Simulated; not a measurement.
Cost and result by functional for the surface energy of the (11-21) surface of hexagonal La2O3 in its 1x1 cell (cut with top plane La + O, bottom plane La + O), outermost plane spacing 0.20 Å in the ideal cut (in the relaxation 4 La–O bonds formed; 4 La–O bonds broke), in the program (plane waves, PAW). Single points on the PBE structure, on one kind of machine; costs are rough ratios of the slab run's core time (references not counted) to the cheapest single point. r2SCAN's cost holds its higher cutoff (500 against 420 eV). Differences are taken against r2SCAN for comparison alone: no measured value is at hand, so the table doesn't rank accuracy.

Slab: 35 atoms, La14O21, 12.6 Å thick at the start; k 4x4x1, smearing 0.025 eV, dipole-corrected; all atoms relaxed; no symmetry held; no spin, no spin-orbit, no U. These notes are the PBE run's.

```tsv
functional	relative cost	surface energy (J/m²)	less r2SCAN (J/m²)
PBEsol	1	1.06	-0.06
RPBE	1	0.74	-0.38
LDA	1	1.22	0.10
r2SCAN	2	1.12	0.00
PBE (the relaxed run's value)	–	0.92	-0.20
```

The values span 0.48 J/m², while the single points' costs differ by a factor of roughly 2. Differences are of unrounded values.

The program is a first-principles code.
